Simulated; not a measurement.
Starting geometry of a relaxation of a model of amorphous Al$_{30}$O$_{33}$N$_{8}$, as a machine-learned potential (CHGNet) and a short ab initio anneal left it, thermal displacements included (the thermostat lags, so the frame can be far hotter than the set 300 K). It is a model cell: composition and starting density were chosen by hand, and all elements were melted together.

```
Al30N8O33
1.0
    9.29103     0.00000     0.00000
    0.00000     9.29103     0.00000
    0.00000     0.00000     9.29103
Al O N
30 33 8
Cartesian
  6.52443   7.57051   8.94632
  1.73823   1.82559   3.51606
  0.43937   4.53787   5.56109
  9.09903   2.12794   7.96273
  8.04483   2.64441   4.08175
  9.27272   8.83675   2.92597
  3.51364   8.89001   3.75844
  5.06973   9.04672   6.45292
  7.27712   0.60190   1.62170
  1.48550   0.73047   0.83912
  7.03301   4.24902   0.24845
  0.26029   0.54464   5.79489
  1.48439   6.84303   5.57440
  0.10266   7.32850   0.53958
  4.89070   5.33899   1.92448
  3.19122   1.29075   7.56179
  2.35863   7.42082   2.32080
  4.77136   5.11212   8.01758
  1.52545   4.71196   7.95965
  6.49362   2.54822   6.72774
  8.01849   5.59384   2.73566
  0.59697   3.61352   1.19029
  6.29144   7.69040   3.87351
  2.89910   4.52712   3.46236
  6.43706   4.71030   4.96827
  4.70092   0.40045   1.02432
  3.19878   7.56410   8.36717
  7.77569   7.13462   6.51586
  5.14221   2.47051   3.57450
  3.70509   3.05117   0.54353
  3.28034   1.37982   4.32618
  8.20146   1.84123   2.58841
  0.51208   2.16460   0.15194
  7.40999   3.04055   8.38441
  9.26874   6.03508   6.23001
  7.08673   6.52726   5.01641
  1.42655   1.01997   7.13731
  2.51947   7.37159   4.16095
  0.06164   6.79991   2.36915
  5.67707   4.53445   6.73314
  3.59087   8.74643   7.12163
  6.24683   6.14509   2.81386
  2.89485   3.75226   8.02570
  8.23010   7.44095   8.18832
  4.62448   6.62606   8.84260
  7.52608   8.72565   3.06451
  6.17395   9.25698   0.14404
  2.21006   6.30279   7.48074
  7.01327   5.98642   0.38212
  6.23024   7.74190   7.02408
  5.05877   8.76695   4.69639
  0.28955   8.20763   4.70851
  0.40286   1.96386   4.66660
  4.95240   1.52561   6.91741
  1.83242   5.11463   4.79456
  5.62279   1.29211   2.19161
  8.75800   9.05129   1.12125
  3.22480   5.93461   2.11949
  0.31295   3.71409   7.08492
  8.08272   4.01212   1.54588
  0.70087   5.02278   0.17697
  3.97691   8.51542   2.15219
  8.09018   1.28857   6.79959
  6.49883   2.37415   4.85667
  5.12841   4.18649   0.42638
  8.31005   4.41606   4.15693
  1.62803   0.30097   2.66314
  1.83266   7.91642   0.44625
  1.88568   3.35717   2.36927
  3.36626   1.27467   0.10433
  4.68898   4.21881   3.69911
```

The numbers are results of PBE, scalar-relativistic without spin-orbit coupling (plane waves to 420 eV, PAW), not measurements. Sampling: the zone centre alone; Fermi-Dirac width 0.02 eV; no spin polarisation. The cell is held.

Cut-offs for bonds: Al-Al 2.66 Å, Al-O 2.28 Å, Al-N 2.40 Å, O-O 1.58 Å, O-N 1.64 Å, N-N 1.70 Å. Two cations that share two anions don't count as bonded, nor two that share one unless they lie closer than Al-Al 2.59 Å.

Task: What does the relaxation do?

Result: The energy falls by 183 meV/atom in 10 steps, and the largest force component goes from 4.10 to 0.017 eV/Å. The calculation finished and met its thresholds. Stress components of up to 2.9 GPa stay. Mean coordination at one set of cut-offs (metal atoms count anions alone where O, N, F or Cl are present): Al 4.23 to 4.40, O 2.88 to 3.00, N 4.00 to 4.12.

Task: Which 12 atoms move most, and how (Å, apart from the cell's own change and a common shift)?

Result: 
```
atom     dx     dy     dz
----  -----  -----  -----
O49   -0.30  -0.33  -0.85
O52   -0.43   0.39   0.43
O50    0.26   0.48  -0.02
O43    0.26   0.25   0.35
O47    0.01  -0.35   0.33
Al28   0.25   0.24  -0.20
O35    0.05   0.17  -0.36
O48    0.10  -0.01  -0.37
Al13   0.23  -0.27  -0.13
Al6   -0.08  -0.29   0.21
O60    0.12   0.34   0.01
Al18   0.17  -0.12   0.29
```
